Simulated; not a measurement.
The starting structures come from a database of crystals and need not be the phases stable at ambient conditions.

 Where the default PAW files enter, the runs use the earlier of the program's two default sets.

Consider the following.

```xyz
10
Lattice="5.2279 0.0000 0.0000 -2.3304 4.6797 0.0000 0.0000 0.0000 4.8586" Properties=species:S:1:pos:R:3 pbc="T T T"
Si     3.4531     0.1249     1.3152
Si    -0.5557     4.5549     3.7445
Si    -1.4275     3.1467     1.3152
Si     4.3250     1.5330     3.7445
N      3.2125     0.4476     2.9881
N     -0.3150     4.2322     0.5588
N     -1.0313     3.0751     2.9881
N      3.9288     1.6046     0.5588
O      2.2927     3.7030     1.0752
O      0.6048     0.9768     3.5045
```

Space group of this cell: Cmc2_1. The cell is taken as given; by PBEsol its mean pressure is 2.2 GPa.

Computed with PBEsol (plane waves, PAW).

The current runs along the normal of the first two printed vectors; no spin-orbit coupling. Scaled by the factor s: all lengths (ions clamped). The meshes follow the cell: 8×8×6 and 8×8 across at s = 0.98, 6×6×6 and 6×6 across at s = 1.00, 6×6×6 and 6×6 across at s = 1.02.

```
s     mean pressure (GPa)  slowest mid-gap decay constant κ (1/Å)
----  -------------------  --------------------------------------
0.98                 17.4                                       ?
1.00                  2.2                                   0.380
1.02                 -9.5                                   0.353
```

### Question
Take the slope of the slowest mid-gap decay constant κ against ln s from the two given rows, extrapolate to s = 0.98, and say what the run there gives.

### Answer
Slope = (0.353 − 0.380) / ln 1.02 = -1.36 1/Å. The line gives 0.380 + (-1.36) × ln 0.98 = 0.408 1/Å. The run gives 0.407 1/Å, which agrees with the line within the rounding of the printed values.
